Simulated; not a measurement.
```yaml
crystal:
  lattice:
    - [5.34875, -0.00064, -0.19906]
    - [0.86462, 5.08803, -0.07659]
    - [-3.45555, -1.50812, 27.20777]
  atoms:
    - { symbol: Hf, position: [0.17905, 0.22106, 0.04386] }
    - { symbol: Hf, position: [0.78025, 0.71977, 0.22145] }
    - { symbol: Hf, position: [0.22310, 0.66443, 0.13822] }
    - { symbol: Hf, position: [0.81132, 0.24029, 0.12861] }
    - { symbol: O, position: [0.11920, 0.97606, 0.09423] }
    - { symbol: O, position: [0.87116, 0.88973, 0.16258] }
    - { symbol: O, position: [0.39777, 0.91457, 0.19573] }
    - { symbol: O, position: [0.06941, 0.41824, 0.18334] }
    - { symbol: O, position: [0.95316, 0.47705, 0.08697] }
    - { symbol: O, position: [0.45464, 0.38454, 0.09119] }
    - { symbol: O, position: [0.57466, 0.42830, 0.18271] }
    - { symbol: Hf, position: [0.38332, 0.26832, 0.23828] }
    - { symbol: Hf, position: [0.93021, 0.78836, 0.41426] }
    - { symbol: Hf, position: [0.37076, 0.75246, 0.33437] }
    - { symbol: Hf, position: [0.94290, 0.30419, 0.31817] }
    - { symbol: O, position: [0.28614, 0.08452, 0.29392] }
    - { symbol: O, position: [0.02748, 0.97215, 0.35862] }
    - { symbol: O, position: [0.55237, 0.98214, 0.39024] }
    - { symbol: O, position: [0.76122, 0.07462, 0.26231] }
    - { symbol: O, position: [0.21746, 0.49460, 0.37625] }
    - { symbol: O, position: [0.09621, 0.56211, 0.27630] }
    - { symbol: O, position: [0.59869, 0.56397, 0.27993] }
    - { symbol: O, position: [0.71501, 0.49275, 0.37263] }
    - { symbol: Hf, position: [0.53330, 0.33700, 0.43111] }
    - { symbol: Hf, position: [0.13353, 0.83584, 0.60868] }
    - { symbol: Hf, position: [0.50176, 0.81648, 0.52394] }
    - { symbol: Hf, position: [0.09024, 0.39234, 0.51434] }
    - { symbol: O, position: [0.44238, 0.16718, 0.49000] }
    - { symbol: O, position: [0.19393, 0.08063, 0.55827] }
    - { symbol: O, position: [0.91575, 0.14222, 0.45679] }
    - { symbol: O, position: [0.35978, 0.57986, 0.56559] }
    - { symbol: O, position: [0.24396, 0.63856, 0.46921] }
    - { symbol: O, position: [0.73871, 0.62857, 0.46982] }
    - { symbol: O, position: [0.85829, 0.67192, 0.56134] }
    - { symbol: W, position: [0.87356, 0.10924, 0.69898] }
    - { symbol: W, position: [0.37318, 0.11392, 0.70045] }
    - { symbol: W, position: [0.61026, 0.61288, 0.69891] }
    - { symbol: W, position: [0.11326, 0.60474, 0.70179] }
    - { symbol: W, position: [0.56026, 0.38730, 0.78380] }
    - { symbol: W, position: [0.05834, 0.38842, 0.78407] }
    - { symbol: W, position: [0.30831, 0.88939, 0.78364] }
    - { symbol: W, position: [0.80732, 0.88780, 0.78368] }
    - { symbol: W, position: [0.25035, 0.66746, 0.86841] }
    - { symbol: W, position: [0.74846, 0.66861, 0.86871] }
    - { symbol: W, position: [0.00036, 0.16643, 0.86884] }
    - { symbol: W, position: [0.50152, 0.16805, 0.86882] }
    - { symbol: W, position: [0.93569, 0.94202, 0.95214] }
    - { symbol: W, position: [0.43515, 0.94640, 0.95347] }
    - { symbol: W, position: [0.69860, 0.44291, 0.95360] }
    - { symbol: W, position: [0.19540, 0.45119, 0.95061] }
```

The first 34 atoms are the substrate (HfO2-m), the rest the film (W).

Values marked by level come from PBE (plane waves to 420 eV, PAW); r2SCAN (plane waves to 500 eV, PAW). Geometries and values that name no level are of the first. No spin–orbit coupling; the runs are not spin-polarised. Its k-point mesh 5×5×1, Fermi–Dirac width 0.05 eV.

**Question.** Describe the bonding at the interfaces and give the barriers.

**Answer.** A periodic stack without vacuum, bcc W (1 1 0) on monoclinic HfO2 (0 1 0), one O vacancy in the substrate at each interface (film strained to the substrate, started from cuts of the bulks and a machine-learned relaxation; slabs Hf12O22 and W16, which can lie off the formulas): substrate slab Hf12O22, film W16, surface cells [[0, 1], [-1, 0]] and [[-2, 0], [-3, -2]], film strained by -3.0 and -2.1 %, outermost planes Hf/Hf and W/W as cut, which need not be the usual terminations and can put a slab off its formula.
```
Item                                                                                       Value
-------------------------------------------------------------------------------  ---------------
interface area                                                                           27.2 Å²
period                                                                                   27.05 Å
heights between the nearest atoms of the two slabs at the two interfaces         2.44 and 2.44 Å
Hf–W contacts across the interfaces within 1.22 times the sum of covalent radii   8, mean 3.12 Å
hole barrier (PBE)                                                                       3.32 eV
electron barrier (PBE)                                                                   0.72 eV
hole barrier (r2SCAN on the PBE geometry)                                                3.66 eV
electron barrier (r2SCAN on the PBE geometry)                                            0.88 eV
```
